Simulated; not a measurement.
## O on the 1x1 (110) surface of zinc-blende AlP (cut with top plane Al + P), one in a 2x1 cell, started at the site 'bridge Al-P (span 4.8 Å)'

Host crystal: zinc-blende AlP, with a band gap (PBE, scalar-relativistic without spin-orbit coupling).

Calculation: r2SCAN, at the PBE geometry and the start's symmetry (plane waves to 500 eV, PAW).

Model: 21-atom slab, 8.1 Å thick at the start under the adsorbate (thin: gaps and levels are the slab's own), 3x4x1 mesh, Fermi-Dirac 0.01 eV, dipole correction, single point; no symmetry held, on the structure that PBE left; spin-polarised, no spin-orbit, no U, no dispersion correction. The starting moment vanished. The program's check for a lower electronic state was not made. At the end it is bonded to Al + P. In PBE it is, or lies within 0.03 eV of, the lowest of the starts that converged; the order may differ at this level.

* **energy of the end state, in which the adsorbate ended below the top plane of the host, against ½ O2(g) at the same level**: -2.35 eV
* **change of the step from the bottom to the top vacuum level, against the clean slab**: -0.045 eV
* **height of the binding atom over the mean of the host atoms within 0.3 Å of the top one**: -0.835 Å
* **magnetic moment of the cell**: 0.00 μB
* **caution**: the clean host was not checked against rearrangement in a larger or rattled cell
* **note**: in the relaxation the adsorbate left its starting site by 1.4 Å
* **cost**: about 5 core-minutes (a rough figure)

A negative adsorption energy means that the adsorbate is more stable on the surface than in its reference.
